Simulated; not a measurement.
Start of a relaxation of Re-slab on GaS (a run towards one local minimum of the spacing) (with S of the lower layer towards Re of the upper; layers strained to one cell):

```xyz
44
Lattice="7.1827 0.0000 0.0000 -3.5913 6.2204 0.0000 0.0000 0.0000 32.2150" Properties=species:S:1:pos:R:3 pbc="T T T"
S      1.7957     1.0367     9.0000
S      0.0000     4.1469     9.0000
S      5.3870     1.0367     9.0000
S      3.5913     4.1469     9.0000
Ga     0.0000     2.0735    10.0900
Ga    -1.7957     5.1837    10.0900
Ga     3.5913     2.0735    10.0900
Ga     1.7957     5.1837    10.0900
Ga     0.0000     2.0735    12.5500
Ga    -1.7957     5.1837    12.5500
Ga     3.5913     2.0735    12.5500
Ga     1.7957     5.1837    12.5500
S      1.7957     1.0367    13.6400
S      0.0000     4.1469    13.6400
S      5.3870     1.0367    13.6400
S      3.5913     4.1469    13.6400
Re    -2.5652     5.0355    16.5400
Re     0.5131     1.4810    16.5400
Re     0.0000     4.1469    16.5400
Re     3.0783     0.5924    16.5400
Re     2.5652     3.2583    16.5400
Re     2.0522     5.9242    16.5400
Re     5.1305     2.3697    16.5400
Re     0.0000     0.0000    18.7650
Re    -0.5131     2.6659    18.7650
Re    -1.0261     5.3318    18.7650
Re     2.0522     1.7773    18.7650
Re     1.5392     4.4431    18.7650
Re     4.6174     0.8886    18.7650
Re     4.1044     3.5545    18.7650
Re    -2.5652     5.0355    20.9900
Re     0.5131     1.4810    20.9900
Re     0.0000     4.1469    20.9900
Re     3.0783     0.5924    20.9900
Re     2.5652     3.2583    20.9900
Re     2.0522     5.9242    20.9900
Re     5.1305     2.3697    20.9900
Re     0.0000     0.0000    23.2150
Re    -0.5131     2.6659    23.2150
Re    -1.0261     5.3318    23.2150
Re     2.0522     1.7773    23.2150
Re     1.5392     4.4431    23.2150
Re     4.6174     0.8886    23.2150
Re     4.1044     3.5545    23.2150
```

Level of theory: PBE+D3(BJ) (plane waves to 420 eV, PAW). No spin–orbit coupling. Its k-point mesh 5×5×1, Fermi–Dirac width 0.05 eV. A dipole correction is on.

Held fixed: the whole cell; x and y of atoms 31, 32, 33, 34, 35, 36, 37, 38, 39, 40, 41, 42, 43, 44 are held; free forces relaxed under 0.02 eV/Å.

Q: What does it relax into, and how much energy is released?

A: The energy falls by 2.445 eV, and the end has space group P3, which the start had and the run cannot lower; the largest move of an atom within the cell is 0.563 Å (S15).

```xyz
44
Lattice="7.1827 0.0000 0.0000 -3.5913 6.2204 0.0000 0.0000 0.0000 32.2150" Properties=species:S:1:pos:R:3 pbc="T T T"
S      1.8169     1.0102     9.3386
S      0.0000     4.1469     9.3778
S      5.3994     1.0684     9.3386
S      3.5578     4.1418     9.3386
Ga     0.0386     2.0547    10.4356
Ga    -1.8312     5.1596    10.4356
Ga     3.5913     2.0735    10.4565
Ga     1.7926     5.2265    10.4356
Ga     0.0778     2.0304    12.8976
Ga    -1.8719     5.1378    12.8976
Ga     3.5913     2.0735    12.9311
Ga     1.7941     5.2726    12.8976
S      1.8531     0.9261    14.1891
S      0.0000     4.1469    13.9184
S      5.4540     1.1418    14.1891
S      3.4668     4.1524    14.1891
Re    -2.5761     5.0163    16.3687
Re     0.5351     1.4812    16.3687
Re     0.0000     4.1469    16.3467
Re     3.0545     0.6006    16.3747
Re     2.5842     3.2749    16.3747
Re     2.0410     5.9432    16.3687
Re     5.1354     2.3450    16.3747
Re     0.0000     0.0000    18.4775
Re    -0.5164     2.6703    18.4851
Re    -1.0206     5.3325    18.4851
Re     2.0444     1.7726    18.4845
Re     1.5370     4.4380    18.4851
Re     4.6254     0.8842    18.4845
Re     4.1043     3.5636    18.4845
Re    -2.5652     5.0356    20.8280
Re     0.5130     1.4810    20.8280
Re     0.0000     4.1469    20.8334
Re     3.0783     0.5924    20.8283
Re     2.5652     3.2583    20.8283
Re     2.0522     5.9242    20.8280
Re     5.1305     2.3697    20.8283
Re     0.0000     0.0000    22.9495
Re    -0.5130     2.6659    22.9522
Re    -1.0261     5.3318    22.9522
Re     2.0522     1.7773    22.9507
Re     1.5391     4.4431    22.9522
Re     4.6174     0.8886    22.9507
Re     4.1044     3.5545    22.9507
```
